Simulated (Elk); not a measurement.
Input and output of a self-consistent single point for CdSe (F-43m, 2 atoms in the cell) (Elk).

Level of theory: PBEsol, all-electron FP-LAPW, Elk's shipped species files, APW+lo basis with extra local orbitals in Elk 10.2.4.

```
CELL_PARAMETERS angstrom
      0.00000     3.04202     3.04202
      3.04202     0.00000     3.04202
      3.04202     3.04202     0.00000
ATOMIC_POSITIONS crystal
  Cd 0.00000 0.00000 0.00000
  Se 0.75000 0.75000 0.75000
```

Reference input (self-consistent single point, DFT, PBE, all-electron FP-LAPW, Elk's shipped species files, APW+lo basis with extra local orbitals): xctype = 20; rgkmax = 7.5; stype = 0; swidth = 0.0001 Ha; ngridk = 6 6 6; gmaxvr = 16 1/bohr; nxlo = 2; lorbcnd = true; rmtscf = 0.93; lmaxi = 2; maxscl = 100. This run's input differs from it in these lines:

```diff
@@ -4,3 +4,3 @@
 xctype
-  20
+  22
```

Output, abridged:

```
│ Self-consistent loop started │
│ Loop number : 1 │
 total energy                :     -8026.13290531
│ Loop number : 2 │
 total energy                :     -8026.16626077
RMS change in Kohn-Sham potential (target) :   0.1373869962     (  0.1000000000E-05)
Absolute change in total energy (target)   :   0.3335545876E-01 (  0.1000000000E-03)
│ Loop number : 3 │
 total energy                :     -8026.05742419
RMS change in Kohn-Sham potential (target) :   0.1316166756     (  0.1000000000E-05)
Absolute change in total energy (target)   :   0.1004977080     (  0.1000000000E-03)
│ Loop number : 4 │
   [... lines left out ...]
Absolute change in total energy (target)   :   0.1516591390E-02 (  0.1000000000E-03)
│ Loop number : 13 │
 total energy                :     -8022.14890317
RMS change in Kohn-Sham potential (target) :   0.6350591943E-06 (  0.1000000000E-05)
Absolute change in total energy (target)   :   0.3931698302E-03 (  0.1000000000E-03)
│ Loop number : 14 │
 total energy                :     -8022.14890951
RMS change in Kohn-Sham potential (target) :   0.2059467104E-06 (  0.1000000000E-05)
Absolute change in total energy (target)   :   0.9194691847E-04 (  0.1000000000E-03)
Convergence targets achieved

│ Loop number : 15 │

Energies :
 Fermi                       :     0.111695154105
 total energy                :     -8022.14891494

Density of states at Fermi energy :   0.8412779703E-05
 (states/Hartree/unit cell)

Estimated indirect band gap :   0.1660137356E-01
 from k-point      1 to k-point      1
Estimated direct band gap   :   0.1660137356E-01
 at k-point      1

Charges :
 core                        :    48.00000000
 valence                     :    34.00000000
 interstitial                :    3.742609514
 muffin-tins (core leakage)
  species :    1 (Cd)
   atom    1                 :    46.25630840     (  0.6552244059E-03)
  species :    2 (Se)
   atom    1                 :    32.00108208     (  0.1765904527E-03)
 total in muffin-tins        :    78.25739049
 total calculated charge     :    81.99065774
 total charge                :    82.00000000
 error                       :   0.9342257242E-02

│ Self-consistent loop stopped │
```

The run converged in 15 iterations. The count includes the last loop, which Elk runs after its targets are met. Against the reference run the gap on the mesh goes from 0.570 to 0.452 eV.

The starting cell comes from a database of computed structures (which also holds hypothetical and non-ambient phases and stackings), without a prior relaxation at this level. Its lattice was rescaled by a random factor within 2.5 % of one. Values depend on the basis (sphere radii, cutoffs, local orbitals), which need not be converged.
